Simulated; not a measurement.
Relaxation of the outer planes of the (100) surface of LaB6 in its 1x1 cell (cut with top plane B, bottom plane B), outermost plane spacing 0.83 Å in the ideal cut (one of several cuts of this face, and a hypothetical one: it runs through the B6 octahedra and leaves a single B atom a cell above the outer La plane, whereas the real face usually ends in La), with 0.667 La a cell over the bulk's ratio.

All values below come from PBE (plane waves to 420 eV, PAW).

Slab: 17 atoms, B14La3, 10.0 Å thick at the start (thin: gaps and levels are the slab's own); k 9x9x1, smearing 0.1 eV, dipole-corrected; all atoms relaxed; symmetry of the start imposed; no spin, no spin-orbit, no U.

| plane | atoms | bulk spacing to the next (Å) | relaxed spacing (Å) | change (%) | rumpling (Å) |
|---|---|---|---|---|---|
| 1 | B | 0.830 | 0.823 | -0.8 | 0.00 |
| 2 | La | 0.830 | 0.800 | -3.7 | 0.00 |
